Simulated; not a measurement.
Consider Be₂C (space group Fm-3m, No. 225; a = 4.311 Å).

One thing is altered: a hydrostatic pressure of 0.3 GPa.

Levels (PAW): PBEsol (420 eV, spin-orbit coupling left out); HSE06 (420 eV, no spin-orbit coupling).

The geometry is relaxed with PBEsol.

* **PBEsol band gap**: 1.08 eV

With HSE06 at the same geometry, the band gap increases by 0.84 eV to 1.92 eV.

Single points use the geometry relaxed with PBEsol. HSE06 was sampled on its mesh, a few special points and the semilocal edge points, so its gap is an upper bound. Load acts through the strain it causes; cell and atoms are relaxed under it. No phonon test of stability was made.
